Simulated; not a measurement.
## Response to strain in MoTe2

The parent structure is MoTe₂ in the 2H-MoS2 type structure (space group P6_3/mmc, No. 194; a = 3.434 Å, c = 13.330 Å; layered, stacked along the Cartesian z axis). Axes: x lies along a and z along c of the hexagonal cell.

Strains are applied to the cell and any free atomic positions relax.

Levels (PAW): PBEsol-D3(BJ) (420 eV, without spin-orbit coupling); r2SCAN (500 eV, spin-orbit coupling left out); HSE06 (420 eV, no spin-orbit coupling).

Band gaps by level, all at the geometries relaxed with PBEsol-D3(BJ):

```tsv
case	PBEsol-D3(BJ)	r2SCAN	HSE06
base	0.33 eV	0.54 eV	0.80 eV
uniaxial strain ε_xx = +3.05 %	0.31 eV	0.52 eV	0.79 eV
strain tensor (xx, yy, zz, yz, xz, xy) = (+1.96, −0.38, +0.05, −0.73, +1.17, −0.75) %	0.31 eV	0.51 eV	0.78 eV
```

Single points use the geometry relaxed with PBEsol-D3(BJ). HSE06 gaps are upper bounds (no full band path). Spin-orbit coupling, missing from the scalar runs, can matter with Te. Whether these cells are dynamically stable was not tested. The program warned that a D3 coordination switch lies within reach, so dispersion energies are less smooth here.
